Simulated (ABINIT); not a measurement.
σyy against uniaxial strain in antifluorite Mg2Sn (space group 225): C12 (ABINIT, PBEsol)

```
CELL_PARAMETERS angstrom
      0.00000     3.37433     3.37433
      3.32372     0.00000     3.37433
      3.32372     3.37433     0.00000
ATOMIC_POSITIONS crystal
  Mg 0.25000 0.25000 0.25000
  Mg 0.75000 0.75000 0.75000
  Sn 0.00000 0.00000 0.00000
```

Method of the run: PBEsol, norm-conserving pseudopotentials (PseudoDojo nc-sr-04 PBEsol standard) (plane waves; ABINIT). Settings: pseudos = [Mg.upf, Sn.upf]; ecut = 1497 eV; occopt = 3; tsmear = 0.00036749 Ha; ngkpt = 10 10 10; nshiftk = 1; shiftk = 0 0 0; potentials = PseudoDojo nc-sr-04 PBEsol standard; nband = 23; kptopt = 1; nstep = 80; tolvrs = 1e-10. The cell above is the first row's. The rows stretch one cube axis (x) by the strain ε and hold the other two. Stress is positive in tension. In all rows fractional positions and the k mesh are held.

```
ε (%)  σyy (GPa)
-----  ---------
-1.5      -0.431
-1.0      -0.274
-0.5      -0.123
0.0        0.013
0.5        0.141
1.0        0.267
1.5        0.399
2.0            ?
```

Fit σyy against ε with a parabola, and predict the withheld value at ε = 2.0.

Least squares gives σyy = 0.0115 + 0.27400·ε - 0.01267·ε². Residuals (row less fit): -0.0030, 0.0012, 0.0057, 0.0015, -0.0043, -0.0058, 0.0050; standard error 0.0055 (degrees of freedom: 4). The slope at ε = 0, 0.27400 GPa per cent, gives C12 ≈ 100 × 0.27400 = 27 GPa, for the static lattice. At the withheld row, σyy = 0.0115 + 0.27400 × 2.0 - 0.01267 × 2.0² = 0.5088 GPa. The calculation gives 0.522 GPa, 0.0132 GPa above the prediction (1.4 % of the range of σyy in the table). The row lies outside the fitted rows, so this is an extrapolation. From the scatter of the fitted rows alone, a prediction at this place has a standard error of 0.0102 GPa, so the miss is 1.3 times that.

Carrying the step between the two nearest rows on in a straight line would have given 0.531, off by 0.009; series whose last step already gives the withheld value aren't shown. The reference cell has the volume at which an earlier scan in this program and functional put its minimum by a fit. The runs keep the symmetry of the cell, so they don't test it for distortions. The unstrained cell stands at a pressure of -0.01 GPa, and the constants belong to that pressure. By symmetry this strain leaves no force on the atoms; the largest in the rows is 0.000 eV/Å. The PBEsol file for Sn was generated anew from PseudoDojo's inputs, some of which were changed. Without a gap such slopes are sensitive to mesh and smearing. Cutoffs and mesh are single choices, not tested for convergence of this quantity. Series with a scatter that would blur these digits, or in which a gap closes, are not shown. Strain series were run only where this level's volume lies within 10 % of a first guess from the measured size.
